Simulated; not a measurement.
Cubic perovskite RbCdF3

These are PBE-D3(BJ) (PAW) values and carry that method's errors.

Numerical settings: plane-wave cutoff 520 eV, scalar-relativistic PAW data made under PBE.

Cell: relaxed at this level.

| Property | Result |
|---|---|
| equilibrium volume per atom | 17.76 Å³/atom |
| lattice constant a | 4.461 Å |

Note: the relaxation could not lower the start's symmetry, so the cell can be a saddle point above a distorted one.

Static lattice: no zero-point or thermal effects.

The result took around 70 core-seconds (rough).
